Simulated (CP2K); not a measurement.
CP2K is run on InTe (Fm-3m, 2 atoms in the cell), and the run fails. The aim is a self-consistent single point with DFT LDA (Pade form), GPW, DZVP-MOLOPT-SR-GTH basis, GTH-PADE potentials (GTH_POTENTIALS).

Input as run:

```
&GLOBAL
  PROJECT calc
  RUN_TYPE ENERGY_FORCE
  PRINT_LEVEL MEDIUM
&END GLOBAL
&FORCE_EVAL
  METHOD Quickstep
  STRESS_TENSOR ANALYTICAL
  &DFT
    BASIS_SET_FILE_NAME BASIS_MOLOPT
    POTENTIAL_FILE_NAME GTH_POTENTIALS
    &QS
      METHOD GPW
      EPS_DEFAULT 1E-10
    &END QS
    &MGRID
      CUTOFF 500
      REL_CUTOFF 60
      NGRIDS 5
    &END MGRID
    &SCF
      SCF_GUESS ATOMIC
      EPS_SCF 1E-6
      MAX_SCF 100
      ADDED_MOS 4
      &DIAGONALIZATION
        ALGORITHM STANDARD
      &END DIAGONALIZATION
      &MIXING
        METHOD BROYDEN_MIXING
        ALPHA 0.3
        NBUFFER 10
      &END MIXING
      &SMEAR ON
        METHOD METHFESSEL_PAXTON
        SIGMA [eV] 0.136
      &END SMEAR
    &END SCF
    &KPOINTS
      SCHEME MONKHORST-PACK 9 9 9
    &END KPOINTS
    &XC
      &XC_FUNCTIONAL PADE
      &END XC_FUNCTIONAL
    &END XC
    &PRINT
      &MO
        EIGENVALUES T
        OCCUPATION_NUMBERS T
        NDIGITS 8
        FILENAME mo
        &EACH
          QS_SCF 0
        &END EACH
        ADD_LAST NUMERIC
      &END MO
      &MULLIKEN ON
      &END MULLIKEN
    &END PRINT
  &END DFT
  &SUBSYS
    &CELL
      A 4.35577800 0.00000000 0.00000000
      B 2.17788900 3.77221400 0.00000000
      C 2.17788900 1.25740500 3.55647800
      PERIODIC XYZ
    &END CELL
    &COORD
      In       0.00000000     0.00000000     0.00000000
      Te       4.35577800     2.51480950     1.77823900
    &END COORD
    &KIND In
      BASIS_SET DZVP-MOLOPT-SR-GTH
      POTENTIAL GTH_PADE-q13
    &END KIND
    &KIND Te
      BASIS_SET DZVP-MOLOPT-SR-GTH
      POTENTIAL GTH-PADE-q6
    &END KIND
  &END SUBSYS
  &PRINT
    &FORCES ON
    &END FORCES
    &STRESS_TENSOR ON
    &END STRESS_TENSOR
  &END PRINT
&END FORCE_EVAL
```

Output, abridged:

```
 GLOBAL| Method name                                                        CP2K
 GLOBAL| Project name                                                       calc
 GLOBAL| Run type                                                   ENERGY_FORCE

 CELL| Volume [angstrom^3]:                                            58.436230
 CELL| Vector a [angstrom]:       4.356     0.000     0.000   |a| =     4.355778
 CELL| Vector b [angstrom]:       2.178     3.772     0.000   |b| =     4.355778
 CELL| Vector c [angstrom]:       2.178     1.257     3.556   |c| =     4.355778
 CELL| Angle (b,c), alpha [degree]:                                    59.999998
 CELL| Angle (a,c), beta  [degree]:                                    60.000001
 CELL| Angle (a,b), gamma [degree]:                                    59.999997
 CELL| Numerically orthorhombic:                                              NO
 CELL| Periodicity                                                           XYZ

 *******************************************************************************
 *   ___                                                                       *
 *  /   \                                                                      *
 * [ABORT]                                                                     *
 *  \___/     An invalid potential type <GTH_PADE-q13> was specified for the   *
 *    |                               atomic kind <In                          *
 *  O/|                                                                        *
 * /| |                                                                        *
 * / \                                                    qs_kind_types.F:2685 *
 *******************************************************************************

 ===== Routine Calling Stack =====

            3 read_qs_kind
            2 create_qs_kind_set
            1 CP2K
Abort(1) on node 0 (rank 0 in comm 0): application called MPI_Abort(MPI_COMM_WORLD, 1) - process 0
```

Question: From the messages shown, name the fault and mend the input.

Answer: The fault is the potential name given for In, GTH_PADE-q13: it has an underscore where a hyphen belongs, so CP2K does not recognise the potential type. The basis name is not at fault. To fix it, write GTH-PADE-q13. The program stopped before any SCF iteration.

The sound input it was made from differs as follows (other fixes are possible):
```diff
-      POTENTIAL GTH_PADE-q13
+      POTENTIAL GTH-PADE-q13
```

With that input, the run converged in 9 iterations: free energy E − TS -1758.6966 eV; Fermi level (on the code's own zero) 5.74 eV; pressure -0.83 GPa (DFT LDA (Pade form), GPW, DZVP-MOLOPT-SR-GTH basis, GTH-PADE potentials (GTH_POTENTIALS)).

On the sound input: the starting cell comes from a database of published, mostly measured structures (it also holds non-ambient and calculated ones), without a prior relaxation at this level. Values carry the incompleteness of an atom-centred basis.
